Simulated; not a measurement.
Start of a relaxation of (Mg,Cd)Se alloy cell CdMgSe2 (zinc blende start), prepared with a machine-learned potential:

```xyz
16
Lattice="0.0000 6.1178 6.1178 6.1178 0.0000 6.1178 6.1192 6.1192 -0.0014" Properties=species:S:1:pos:R:3 pbc="T T T"
Cd    -0.0225    -0.0224     0.0225
Mg     3.0753     3.0753    -0.0164
Cd     3.0364    -0.0225     3.0813
Mg     6.1342     3.0753     3.0425
Cd    -0.0224     3.0364     3.0813
Mg     3.0753     6.1342     3.0424
Cd     3.0364     3.0364     6.1402
Mg     6.1342     6.1342     6.1013
Se     1.5729     1.5729     1.4860
Se     4.5526     4.5526     1.5652
Se     4.6318     1.5729     4.5448
Se     7.6115     4.5526     4.6241
Se     1.5729     4.6318     4.5448
Se     4.5526     7.6115     4.6241
Se     4.6318     4.6318     7.6037
Se     7.6115     7.6115     7.6830
```

All values below come from PBE (plane waves to 420 eV, PAW). Scalar-relativistic, without spin–orbit coupling. Its k-point mesh 4×4×4, Fermi–Dirac width 0.01 eV.

Held fixed: nothing of the cell; free forces relaxed under 0.03 eV/Å.

Task: What does it relax into, and how much energy is released?

Result: The energy falls by 0.017 eV, and the end has space group R3m, which the start had and the run cannot lower.

```xyz
16
Lattice="0.0000 6.1012 6.1012 6.1012 0.0000 6.1012 6.0874 6.0874 0.0138" Properties=species:S:1:pos:R:3 pbc="T T T"
Cd    -0.0106    -0.0106     0.0106
Mg     3.0567     3.0567    -0.0061
Cd     3.0400    -0.0106     3.0612
Mg     6.1073     3.0567     3.0445
Cd    -0.0106     3.0400     3.0612
Mg     3.0567     6.1073     3.0445
Cd     3.0400     3.0400     6.1118
Mg     6.1073     6.1073     6.0951
Se     1.5580     1.5580     1.4926
Se     4.5304     4.5304     1.5708
Se     4.6086     1.5580     4.5433
Se     7.5810     4.5304     4.6214
Se     1.5580     4.6086     4.5433
Se     4.5304     7.5810     4.6214
Se     4.6086     4.6086     7.5939
Se     7.5810     7.5810     7.6720
```
